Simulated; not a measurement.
Consider this model of amorphous C96.

```xyz
96
Lattice="9.2485 -0.0233 -0.0874 -0.0233 9.1211 -0.1384 -0.0874 -0.1384 9.1880" Properties=species:S:1:pos:R:3 pbc="T T T"
C      2.1619     7.2740     8.8669
C      4.1691     1.8234     4.0586
C      7.3506     6.2390     7.6649
C      5.7355     9.0028     1.2685
C      7.9153     4.6323     0.4439
C      7.3748     7.3246     4.7320
C      6.7751     2.8106     3.1755
C      7.9489     3.5855     2.7106
C      1.4179     8.3056     7.0005
C      9.0318     3.9303     3.8744
C      0.2271     7.3802     7.0258
C      9.0544     5.1263     6.0414
C      0.0959     8.0794     4.0049
C      6.6820     0.5369     8.7037
C      1.0027     6.1175     2.8365
C      0.0370     1.6651     1.9516
C      4.7645     0.6601     0.7385
C      4.3306     2.8871     3.1276
C      2.6852     0.4663     5.5280
C      0.7065     8.9487     3.1018
C      5.0079     7.1914     7.4645
C      1.5329     4.4518     8.7174
C      4.2733     4.7137     6.4262
C      0.2916     8.4742     7.9948
C      7.8546     0.6089     3.7716
C      8.6816     6.2847     6.8909
C      2.6160     7.8529     7.6745
C      3.4124     4.5384     1.5277
C      4.9536     6.6873     4.9155
C      0.8231     7.7909    -0.0211
C      1.1860     1.4039     1.1794
C      5.1796     8.7007     3.5897
C      4.7056     5.1759     1.3399
C      3.3935     1.0020     0.7389
C      9.1338     6.3571     1.8262
C      3.2446     3.6130     2.5751
C      0.7291     3.3015     9.0952
C      5.9523     8.1828     2.4293
C      7.5992     7.6762     0.7664
C      7.5592     2.0810     5.4874
C      1.2179     4.7056     6.1630
C      3.9895     5.7270     5.4616
C      3.3494     3.8963     7.2399
C      8.8321     0.4781     7.4597
C      3.6300     8.4963     5.5817
C      4.4671     6.3593     0.4895
C      7.2713     4.8491     8.3291
C      1.1147     4.6858     3.5169
C      5.6058     3.3563     2.7208
C      2.8798     5.8592     4.6704
C      8.8499     3.5951     0.5233
C      5.8012     4.5381     1.9297
C      3.0637     6.9600     3.7256
C      1.8370     8.6145     2.3559
C      6.9796     7.3033     2.0959
C      6.7591     6.8481     8.8800
C      1.9927     4.4364     7.3114
C      0.2137     6.7476     3.9436
C      6.7844     1.6141     4.0284
C      7.5140     0.8638     7.6402
C      6.0543     2.7162     7.3373
C      6.9907     1.8401     6.7573
C      2.8681     1.9808     9.0456
C      6.1280     6.3520     6.7502
C      3.0670     6.4022     0.2760
C      5.2968     6.8672     8.8052
C      4.1921     7.8174     4.2959
C      8.0978     6.1542     4.1118
C      2.4919     5.1252     0.5579
C      6.3929     4.1141     7.4910
C      9.0816     7.2979     0.8080
C      1.7474     5.0715     4.8485
C      8.9755     2.0032     5.5018
C      8.3933     4.8780     4.8520
C      8.0304     8.4821     4.3125
C      7.7621     6.1269     2.5373
C      9.0101     0.8162     2.9630
C      6.1947     6.8702     5.3752
C      2.1841     7.1837     2.7359
C      5.3700     0.9320     4.0944
C      5.5998     4.9598     6.7774
C      1.8180     2.5190     4.2257
C      2.0522     3.5331     3.2665
C      4.9989     2.2017     8.0905
C      0.3250     1.0916     6.4942
C      5.3857     1.0779     8.8164
C      0.4634     2.7360     4.6490
C      2.8711     1.5683     4.5915
C      2.2426     0.5104     1.5093
C      8.6421     2.8275     1.6574
C      3.6962     2.7786     8.1482
C      6.9148     8.9506     0.4590
C      3.8144     7.8410     6.8938
C      1.5283     0.3646     6.2886
C      1.5827     2.3206     0.1705
C      7.2806     4.7924     1.8866
```

Calculation: PBE, scalar-relativistic without spin-orbit coupling (plane waves to 420 eV, PAW).

A CHGNet melt-quench gave the starting glass, which DFT then relaxed. The hot cell started wider than the set density and was brought back towards it in steps. It is the lowest in DFT energy of 2 quenches. It is a model cell: composition and starting density were chosen by hand, and all elements were melted together. No dispersion term was used. A short ab initio anneal came between quench and relaxation. Its density started from a set value of 3.12 and ended at 2.47 g/cm³. Cooling (nominally 290 K/ps over its main leg) ran many orders faster than in experiment, which tends to leave more defects and strain. A cell of this size samples the disorder only roughly. The volume was held where the preparation left it and the shape relaxed, at a PBE pressure of 6.9 GPa. Stress components on the final sampling reach 7.0 GPa. On a 2×2×2 Γ-centred mesh force components of up to 0.28 eV/Å stay, since the relaxation ran on one k-point at (1/4, 1/4, 1/4).

Cut-offs for bonds: C-C 1.78 Å.

Task: Give the coordination numbers, mean bond lengths and angles.

Result: 
```yaml
Mean coordination of C: 3.15 (82 with 3, 14 with 4)
Mean C-C bond: 1.456 Å (spread 0.063 Å, 151 counted)
Bond angle at C: mean 116.4°, spread 12.2°
```

Task: Which atoms depart from the most common coordination of their element?

Result: C3 has 4 (C56 1.48 Å, C64 1.53 Å, C26 1.54 Å, C47 1.54 Å); C8 has 4 (C90 1.47 Å, C7 1.48 Å, C96 1.61 Å, C10 1.63 Å); C9 has 4 (C27 1.45 Å, C94 1.46 Å, C11 1.51 Å, C24 1.51 Å); C10 has 4 (C74 1.50 Å, C87 1.55 Å, C48 1.58 Å, C8 1.63 Å); C15 has 4 (C35 1.47 Å, C58 1.50 Å, C48 1.59 Å, C79 1.59 Å); C24 has 4 (C11 1.46 Å, C44 1.48 Å, C30 1.50 Å, C9 1.51 Å); C39 has 4 (C92 1.48 Å, C56 1.48 Å, C55 1.51 Å, C71 1.53 Å); C48 has 4 (C83 1.51 Å, C72 1.52 Å, C10 1.58 Å, C15 1.59 Å); C59 has 4 (C7 1.47 Å, C25 1.49 Å, C80 1.57 Å, C40 1.72 Å); C64 has 4 (C78 1.47 Å, C81 1.49 Å, C3 1.53 Å, C21 1.57 Å); C67 has 4 (C29 1.50 Å, C32 1.50 Å, C53 1.53 Å, C45 1.56 Å); C68 has 4 (C58 1.50 Å, C74 1.50 Å, C6 1.51 Å, C76 1.61 Å); C76 has 4 (C55 1.48 Å, C96 1.56 Å, C35 1.56 Å, C68 1.61 Å); C96 has 4 (C52 1.50 Å, C76 1.56 Å, C5 1.58 Å, C8 1.61 Å).
